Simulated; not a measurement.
Consider CoO in the rock salt structure (space group Fm-3m, No. 225; a = 4.2478 Å; ferromagnetic).

All numbers come from PBE (PAW, no SOC).

Base values:

| Property | Result |
|---|---|
| Shortest interatomic distance | 2.124 Å |

It is then changed as follows: spin polarisation is switched off and the cell is relaxed again.

Problem. How does this affect the shortest interatomic distance?

Solution. The shortest interatomic distance decreases by 0.072 Å to 2.052 Å.

Problem. What does the calculation give for the energy relative to the base after the change?

Solution. The energy rises by 0.18 eV/atom.

Other magnetic orders, which the real material may have, were not ruled out. Stability against distortions was not tested. No Hubbard U is applied, and correlation can decide whether such a compound is a metal. Spin-polarised in the final run: base; the other runs are not. In its common phase, real CoO is an antiferromagnetic insulator at low temperature.
